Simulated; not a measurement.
Step 5 of the relaxation of Sb on the Si site + 1 H in silicon, charge 0: positions (Å) and forces (eV/Å). Method: PBE, PAW (plane waves to 420 eV). 2×2×2 shifted k-points, no spin polarisation. The relaxation began from host sites, with small random moves. Other starts of this defect can end lower.

```
65
Lattice="10.9400 0.0000 0.0000 0.0000 10.9400 0.0000 0.0000 0.0000 10.9400" Properties=species:S:1:pos:R:3:forces:R:3 pbc="T T T"
Sb    -0.6432    -0.6424    -0.6484    0.0826    0.0945    0.0885
Si     0.0046     2.7827     2.7777    0.0125    0.0019   -0.0067
Si     1.5271     1.5268     1.5217   -0.2607   -0.2647   -0.2514
Si     1.3734     4.1251     4.1207    0.0354    0.0031    0.0014
Si     2.7821     0.0018     2.7773   -0.0090    0.0250   -0.0013
Si     2.7827     2.7831     0.0008   -0.0053    0.0021   -0.0063
Si     4.1231     1.3744     4.1190    0.0019    0.0318    0.0016
Si     4.1239     4.1253     1.3694    0.0081    0.0087    0.0445
Si     0.0063     0.0067     5.4792    0.0016    0.0003    0.0185
Si     0.0376     2.7986     8.1794   -0.0131   -0.0184   -0.0150
Si     1.3781     1.3772     6.8382   -0.0120    0.0041   -0.0071
Si     1.3848     4.1280     9.5871    0.0403    0.0075   -0.0021
Si     2.7986     0.0390     8.1798   -0.0175   -0.0207    0.0043
Si     2.7461     2.7468     5.4730    0.0055    0.0044    0.0117
Si     4.1287     1.3872     9.5873    0.0056    0.0270   -0.0068
Si     4.1127     4.1121     6.8433    0.0096    0.0081    0.0109
Si     0.0059     5.4833     0.0027    0.0010    0.0190   -0.0017
Si     0.0369     8.1835     2.7935   -0.0087    0.0054   -0.0167
Si     1.3770     6.8415     1.3744   -0.0017   -0.0099   -0.0021
Si     1.3853     9.5909     4.1240    0.0279   -0.0136    0.0071
Si     2.7474     5.4782     2.7441    0.0032    0.0090    0.0001
Si     2.7973     8.1821     0.0340   -0.0237    0.0110   -0.0143
Si     4.1139     6.8487     4.1092    0.0073    0.0082    0.0075
Si     4.1277     9.5899     1.3814    0.0128   -0.0111    0.0269
Si     0.0056     5.4686     5.4639   -0.0169   -0.0119   -0.0106
Si     0.0238     8.1719     8.1670    0.0764   -0.1413   -0.1400
Si     1.3760     6.8100     6.8072   -0.0099   -0.0124   -0.0158
Si     1.5714     9.4261     9.4217    0.0532    0.0553    0.0561
Si     2.7478     5.4788     8.2031   -0.0160    0.0147   -0.0015
Si     2.7471     8.2065     5.4757   -0.0133    0.0010    0.0147
Si     4.1255     6.8333     9.5728    0.0100   -0.0076   -0.0004
Si     4.1255     9.5770     6.8286    0.0044    0.0053   -0.0010
Si     5.4825     0.0065     0.0029    0.0186   -0.0020   -0.0051
Si     5.4768     2.7475     2.7422    0.0114    0.0032    0.0043
Si     6.8413     1.3768     1.3740   -0.0036    0.0050   -0.0002
Si     6.8472     4.1130     4.1086    0.0133    0.0045    0.0072
Si     8.1830     0.0382     2.7958    0.0112   -0.0073   -0.0331
Si     8.1816     2.7987     0.0335    0.0041   -0.0361   -0.0159
Si     9.5923     1.3871     4.1235   -0.0154    0.0222    0.0118
Si     9.5905     4.1266     1.3803   -0.0026    0.0148    0.0404
Si     5.4661     0.0072     5.4635   -0.0085   -0.0211   -0.0133
Si     5.4810     2.7477     8.2023    0.0113   -0.0136   -0.0018
Si     6.8109     1.3744     6.8062   -0.0158   -0.0045   -0.0125
Si     6.8319     4.1274     9.5733   -0.0030    0.0093    0.0002
Si     8.1703     0.0206     8.1666   -0.1189    0.0984   -0.1362
Si     8.2065     2.7469     5.4752   -0.0025   -0.0095    0.0135
Si     9.4249     1.5728     9.4203    0.0377    0.0274    0.0547
Si     9.5757     4.1266     6.8277    0.0085    0.0025    0.0088
Si     5.4674     5.4696     0.0030   -0.0109   -0.0159   -0.0241
Si     5.4811     8.2073     2.7434    0.0103   -0.0018   -0.0128
Si     6.8117     6.8110     1.3714   -0.0094   -0.0117   -0.0073
Si     6.8325     9.5780     4.1229   -0.0066   -0.0046    0.0107
Si     8.2075     5.4787     2.7430   -0.0064    0.0159   -0.0145
Si     8.1716     8.1725     0.0181   -0.1337   -0.1390    0.0843
Si     9.5764     6.8327     4.1215    0.0003   -0.0009    0.0074
Si     9.4263     9.4277     1.5667    0.0446    0.0494    0.0462
Si     5.4827     5.4824     5.4790    0.0000    0.0037    0.0013
Si     5.4806     8.2215     8.2169    0.0172    0.0033    0.0035
Si     6.8517     6.8516     6.8488   -0.0001   -0.0003   -0.0003
Si     6.8549     9.5866     9.5818   -0.0335   -0.0137   -0.0005
Si     8.2216     5.4817     8.2181    0.0013    0.0147   -0.0023
Si     8.2202     8.2204     5.4771    0.0043    0.0037    0.0136
Si     9.5870     6.8565     9.5819   -0.0098   -0.0262   -0.0034
Si     9.5861     9.5849     6.8504   -0.0083   -0.0028   -0.0233
H      0.6464     0.6541     0.6383    0.2033    0.1970    0.2055
```

The cell's energy here lies 0.018 eV above the relaxed end, reached after 8 steps.
